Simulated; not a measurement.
The parent structure is CdSe in the wurtzite structure (space group P6_3mc, No. 186).

```yaml
crystal:
  lattice:
    - [4.30206, 0.00000, 0.00000]
    - [-2.15103, 3.72569, 0.00000]
    - [0.00000, 0.00000, 7.02135]
  atoms:
    - { symbol: Cd, position: [0.66667, 0.33333, 0.00046] }
    - { symbol: Cd, position: [0.33333, 0.66667, 0.50046] }
    - { symbol: Se, position: [0.66667, 0.33333, 0.62474] }
    - { symbol: Se, position: [0.33333, 0.66667, 0.12474] }
```

The values are results of PBEsol (PAW, no SOC), earlier PAW set, not measurements.

Before the change:

The c/a ratio comes out as 1.632 and the lattice parameter a comes out as 4.302 Å. The band gap is 0.54 eV and the gap character is direct at Γ.

Modification: Sn takes the place of Cd on all its sites; the structure is relaxed again.

Problem. How does this affect the c/a ratio, lattice parameter a, band gap and gap character?

Solution. The c/a ratio falls by 0.439, from 1.632 to 1.193; the lattice parameter a grows by 0.7204 Å to 5.023 Å; the band gap decreases by 0.21 eV to 0.33 eV; the gap character becomes direct at H (base: direct at Γ).

Whether these cells are dynamically stable was not tested. As relaxed here, SnSe is a hypothetical phase, not in the database extracts checked. SnSe changed shape or symmetry markedly on relaxing and may have left the parent's structure type.
